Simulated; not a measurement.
Consider a periodic stack without vacuum, YSi2 (1 1 0) on Si0.875Ge0.125, ordered (1 1 1) (film strained to the substrate, faces as cut): substrate slab Ge5Si35, film Y10Si20, surface cells [[1, -1], [0, 1]] and [[1, 1], [-2, 0]], film strained by -5.4 and -1.4 %, faces Si/GeSi and SiY/SiY as cut (like faces can put a slab off its formula). Its start:

```yaml
crystal:
  lattice:
    - [7.77865, 0.00000, 0.18198]
    - [-3.88933, 6.73651, -0.01636]
    - [-2.61946, 0.29440, 26.80795]
  atoms:
    - { symbol: Ge, position: [0.07868, 0.94751, 0.07631] }
    - { symbol: Si, position: [0.57567, 0.43871, 0.07456] }
    - { symbol: Si, position: [0.39716, 0.59736, 0.04441] }
    - { symbol: Si, position: [0.90421, 0.12249, 0.04570] }
    - { symbol: Si, position: [0.57716, 0.93777, 0.07454] }
    - { symbol: Si, position: [0.07797, 0.44568, 0.07708] }
    - { symbol: Si, position: [0.90377, 0.61275, 0.04616] }
    - { symbol: Si, position: [0.40538, 0.10151, 0.04355] }
    - { symbol: Ge, position: [0.76903, 0.26590, 0.19395] }
    - { symbol: Si, position: [0.27065, 0.76874, 0.19469] }
    - { symbol: Si, position: [0.09773, 0.93757, 0.16594] }
    - { symbol: Si, position: [0.59480, 0.43786, 0.16360] }
    - { symbol: Si, position: [0.27109, 0.26806, 0.19448] }
    - { symbol: Si, position: [0.76953, 0.76690, 0.19406] }
    - { symbol: Si, position: [0.59406, 0.93087, 0.16380] }
    - { symbol: Si, position: [0.10214, 0.43992, 0.16506] }
    - { symbol: Ge, position: [0.46275, 0.58957, 0.31286] }
    - { symbol: Si, position: [0.96228, 0.08924, 0.31255] }
    - { symbol: Si, position: [0.79002, 0.25925, 0.28390] }
    - { symbol: Si, position: [0.28834, 0.76179, 0.28314] }
    - { symbol: Si, position: [0.96210, 0.58982, 0.31253] }
    - { symbol: Si, position: [0.46300, 0.09005, 0.31291] }
    - { symbol: Si, position: [0.28839, 0.25556, 0.28293] }
    - { symbol: Si, position: [0.79358, 0.76132, 0.28261] }
    - { symbol: Ge, position: [0.15035, 0.90631, 0.43058] }
    - { symbol: Si, position: [0.65035, 0.40782, 0.43196] }
    - { symbol: Si, position: [0.47801, 0.57770, 0.40282] }
    - { symbol: Si, position: [0.97450, 0.07778, 0.40101] }
    - { symbol: Si, position: [0.64980, 0.90793, 0.43164] }
    - { symbol: Si, position: [0.14853, 0.40563, 0.43042] }
    - { symbol: Si, position: [0.97443, 0.57278, 0.40102] }
    - { symbol: Si, position: [0.48181, 0.08067, 0.40135] }
    - { symbol: Ge, position: [0.83983, 0.22424, 0.55265] }
    - { symbol: Si, position: [0.33445, 0.70898, 0.55041] }
    - { symbol: Si, position: [0.16538, 0.88679, 0.52043] }
    - { symbol: Si, position: [0.66322, 0.39476, 0.52131] }
    - { symbol: Si, position: [0.33585, 0.21252, 0.55024] }
    - { symbol: Si, position: [0.84105, 0.72795, 0.55013] }
    - { symbol: Si, position: [0.65929, 0.88528, 0.52068] }
    - { symbol: Si, position: [0.16753, 0.38687, 0.51845] }
    - { symbol: Y, position: [0.61665, 0.42032, 0.64573] }
    - { symbol: Y, position: [0.61756, 0.92305, 0.64597] }
    - { symbol: Si, position: [0.94912, 0.33571, 0.64098] }
    - { symbol: Si, position: [0.93753, 0.82635, 0.63476] }
    - { symbol: Si, position: [0.29191, 0.52923, 0.63451] }
    - { symbol: Si, position: [0.28420, 0.02686, 0.63406] }
    - { symbol: Y, position: [0.12438, 0.65446, 0.71814] }
    - { symbol: Y, position: [0.12475, 0.15948, 0.71698] }
    - { symbol: Si, position: [0.45710, 0.57640, 0.71638] }
    - { symbol: Si, position: [0.44708, 0.06915, 0.71502] }
    - { symbol: Si, position: [0.80648, 0.74801, 0.71645] }
    - { symbol: Si, position: [0.79633, 0.24222, 0.71898] }
    - { symbol: Y, position: [0.62004, 0.88324, 0.79895] }
    - { symbol: Y, position: [0.62237, 0.38248, 0.79785] }
    - { symbol: Si, position: [0.94629, 0.79350, 0.80095] }
    - { symbol: Si, position: [0.95111, 0.29416, 0.80186] }
    - { symbol: Si, position: [0.29364, 0.97118, 0.79550] }
    - { symbol: Si, position: [0.29754, 0.46866, 0.79553] }
    - { symbol: Y, position: [0.11578, 0.11818, 0.88063] }
    - { symbol: Y, position: [0.11510, 0.61882, 0.87984] }
    - { symbol: Si, position: [0.43685, 0.02983, 0.87979] }
    - { symbol: Si, position: [0.43794, 0.53160, 0.88012] }
    - { symbol: Si, position: [0.78750, 0.20783, 0.87949] }
    - { symbol: Si, position: [0.78999, 0.70767, 0.88085] }
    - { symbol: Y, position: [0.62891, 0.36200, 0.94975] }
    - { symbol: Y, position: [0.62951, 0.86386, 0.94970] }
    - { symbol: Si, position: [0.95585, 0.25636, 0.96170] }
    - { symbol: Si, position: [0.95801, 0.75700, 0.96270] }
    - { symbol: Si, position: [0.30073, 0.46520, 0.96092] }
    - { symbol: Si, position: [0.30155, 0.96525, 0.96119] }
```

The start was prepared with a machine-learned potential, and the result is one local minimum, with the in-plane cell held and forces under 0.04 eV/Å; the film can end far from its bulk form.

The numbers are results of PBE (plane waves to 420 eV, PAW), not measurements. Spin–orbit coupling is left out; the runs are not spin-polarised; PBE gaps are too small against experiment. Its k-point mesh 4×4×1, Fermi–Dirac width 0.05 eV.

Task: Predict the relaxed interface.

Result: 
- interface area: 52.4 Å²
- period: 26.60 Å
- gaps between the outermost planes at the two interfaces: 1.95 and 1.93 Å
- Si–Y contacts across the interfaces within 1.22 times the sum of covalent radii: 14, mean 3.21 Å
- Si–Si contacts across the interfaces within 1.22 times the sum of covalent radii: 7, mean 2.56 Å
- Ge–Y contacts across the interfaces within 1.22 times the sum of covalent radii: 2, mean 3.40 Å
- Ge–Si contacts across the interfaces within 1.22 times the sum of covalent radii: 1, mean 2.49 Å
